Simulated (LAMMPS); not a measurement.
Symmetric tilt boundaries about [001] in W (bcc) at 0 K, each the lowest of many starting structures.

Computed with classical force field (static), pair style meam, file library.meam (library.meam-W) (LAMMPS).

| rotation (°) | energy | Σ | excess volume | plane |
|---|---|---|---|---|
| 36.9 | 0.566 J/m² | 5 | 0.26 Å | (310) |
| 53.1 | 0.947 J/m² | 5 | 0.39 Å | (210) |
| 73.7 | 1.14 J/m² | 25 | 0.35 Å | (430) |

Caution: the potential MEAM library.meam-W is a first-neighbour MEAM set with a 4 Å cutoff, used here without a parameter file and away from the static properties it was fitted to. Its boundary energies here are far below those that density functional theory gives for tungsten, so they show a failure of this potential and aren't estimates for the real metal.

Caution (rows 36.9; 73.7): the lowest energy was reached by under three starts, so a lower structure may have been missed.
